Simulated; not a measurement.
Start from MgSe in the rock salt structure (space group Fm-3m, No. 225; a = 5.391 Å). Axes: x, y, z lie along the cube axes.

Level of theory: plane-wave PAW DFT at the LDA level (unnamed code 420 eV), no spin-orbit coupling.

Perturbation: a pure shear with ε_xy = ε_yx = 0.0143; the atoms relax in the strained cell.

Question: Predict the stress tensor and what it implies for the stiffness.

Answer: Stress of the strained cell less that of the base (GPa, compression positive):
```
   0.04   -1.31    0.00
  -1.31    0.04    0.00
   0.00    0.00   -0.03
```

Then −Δσ/γ with γ = 2ε = 0.0286 gives secant stiffness values (nonlinear terms included at this strain): C66 ≈ 46 GPa.

Whether these cells are dynamically stable was not tested.
